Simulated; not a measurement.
Where the default PAW files enter, the runs use the earlier of the program's two default sets.

**Evanescent states of MoSe$_{2}$ (P6_3/mmc, hypothetical 2Ha stacking with Mo above Mo in neighbouring layers, not the usual 2H polytype with Mo above Se; 6 atoms a cell, 20.0 Å³ an atom) along the normal of (111)**

Calculation: PBEsol (plane waves, PAW).

No gap correction and no spin-orbit coupling; mid-gap values are interpolated between computed energies.

Energies count from the valence-band top; κ is the least over a 6×4 mesh across the current.

| E (eV) | κ (1/Å) | where |
|---|---|---|
| 0.03 | 0.082 | Γ |
| 0.09 | 0.142 | Γ |
| 0.15 | 0.185 | Γ |
| 0.21 | ? | off Γ |
| 0.27 | ? | off Γ |
| 0.33 | ? | off Γ |
| 0.39 | ? | off Γ |
| 0.45 | ? | off Γ |
| 0.51 | ? | off Γ |
| 0.57 | ? | off Γ |
| 0.63 | 0.137 | off Γ |
| 0.69 | 0.109 | off Γ |
| 0.75 | 0.065 | off Γ |

Q: Fill in the missing entries.

A: 
- 0.21, κ (1/Å): 0.202
- 0.27, κ (1/Å): 0.204
- 0.33, κ (1/Å): 0.205
- 0.39, κ (1/Å): 0.203
- 0.45, κ (1/Å): 0.191
- 0.51, κ (1/Å): 0.176
- 0.57, κ (1/Å): 0.159
